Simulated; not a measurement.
We consider L1₂ (Cu3Au-type) Pt3Co, described by PBE-D3(BJ) (PAW).

Settings: plane-wave cutoff 520 eV, 14×14×14 k mesh, Fermi–Dirac smearing 0.05 eV, spin-polarised with parallel moments, scalar-relativistic PAW data made under PBE.

Response to compression and expansion:

```
V (Å³/atom)  P (GPa)  moment (μB per cell of 4 atoms)
-----------  -------  -------------------------------
13.341         18.42                             2.61
13.624         11.49                             2.67
13.908          5.38                             2.73
14.192         -0.02                             2.80
14.476         -4.77                             2.86
14.760         -8.95                             2.92
15.044        -12.64                             2.98
```

The program is an electronic-structure code.
